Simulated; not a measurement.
Starting structure for the (100) surface of fcc Ir, one row in 4 of the top plane missing (bottom of the slab: a bare face, its two planes held).

```
CELL_PARAMETERS angstrom
      2.73720     0.00000     0.00000
      0.00000    10.94879     0.00000
      0.00000     0.00000    26.00000
ATOMIC_POSITIONS crystal
  Ir 0.50000 0.12500 0.31390
  Ir 0.50000 0.37500 0.31390
  Ir 0.50000 0.62500 0.31390
  Ir 0.50000 0.87500 0.31390
  Ir 0.00000 0.25000 0.38834
  Ir 0.00000 0.50000 0.38834
  Ir 0.00000 0.75000 0.38834
  Ir 0.00000 0.00000 0.38834
  Ir 0.50000 0.37500 0.46278
  Ir 0.50000 0.62500 0.46278
  Ir 0.50000 0.87500 0.46278
  Ir 0.50000 0.12500 0.46278
  Ir 0.00000 0.50000 0.53722
  Ir 0.00000 0.75000 0.53722
  Ir 0.00000 0.00000 0.53722
  Ir 0.00000 0.25000 0.53722
  Ir 0.50000 0.62500 0.61166
  Ir 0.50000 0.87500 0.61166
  Ir 0.50000 0.12500 0.61166
  Ir 0.50000 0.37500 0.61166
  Ir 0.00000 0.00000 0.68610
  Ir 0.00000 0.25000 0.68610
  Ir 0.00000 0.50000 0.68610
```

The numbers are results of PBE (plane waves to 420 eV, PAW), not measurements.

Model: 23-atom slab, 9.7 Å thick at the start (thin: gaps and levels are the slab's own), 14x4x1 mesh, Fermi-Dirac 0.1 eV, dipole correction, 8 atoms held, the rest relaxed; held to the start's symmetry, so lower structures may exist; no spin, no spin-orbit, no U. Held atoms (counted from 1): 1, 2, 3, 4, 5, 6, 7, 8.

**Question.** Which atoms move most when this structure relaxes, how far, and what energy is gained?

**Answer.** the energy falls by 0.35 eV. It is one candidate, not shown to be the stable structure of the face. Moves over a fifth of the largest (Å, atoms counted from 1):

```json
[
 {"atom": "Ir21", "Δx": "0.00", "Δy": "0.05", "Δz": "-0.15"},
 {"atom": "Ir23", "Δx": "0.00", "Δy": "-0.05", "Δz": "-0.15"},
 {"atom": "Ir22", "Δx": "0.00", "Δy": "0.00", "Δz": "-0.15"},
 {"atom": "Ir17", "Δx": "0.00", "Δy": "0.03", "Δz": "0.05"},
 {"atom": "Ir18", "Δx": "0.00", "Δy": "-0.03", "Δz": "0.05"},
 {"atom": "Ir14", "Δx": "0.00", "Δy": "0.00", "Δz": "0.05"},
 {"atom": "Ir19", "Δx": "0.00", "Δy": "-0.01", "Δz": "-0.05"},
 {"atom": "Ir20", "Δx": "0.00", "Δy": "0.01", "Δz": "-0.05"}
]
```

Path of the relaxation:

```csv
step,E − E_final (eV),largest force component (eV/Å)
1,0.351,1.372
2,0.176,1.179
3,0.006,0.149
5,0.000,0.035
6,0.000,0.007
```
